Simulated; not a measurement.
LiNbO3 (R-3c), PBEsol, rigid bands: N_c = 9.59e19 cm⁻³ at 300 K and an electron conductivity mass of 0.713 mₑ along y (a = (2.59, 1.50, 4.55) Å; b = (-2.59, 1.50, 4.55) Å; c = (0.00, -2.99, 4.55) Å).

Question: For 1e17 electrons per cm³ at 300 K, place the Fermi level, estimate the Seebeck coefficient of a parabolic band with constant τ, and give mobility and conductivity for τ = 10 fs.

Answer: The level lies k_BT ln(N_c/n) = 0.177 eV below the conduction-band minimum. S ≈ −(k_B/e)[ln(N_c/n) + 5/2] = -807 μV/K, against -817 μV/K from the full bands (mean over directions). μ = eτ/m = 24.7 cm²/(V·s) and σ = neμ = 0.395 S/cm. τ is assumed, not computed.

Band transport and this doping are assumed; polarons and phonon drag are left out. Spin-orbit coupling is left out.

Formula and space group known from diffraction (Crystallography Open Database), not checked to be the room-temperature form: LiNbO3 (R-3c).
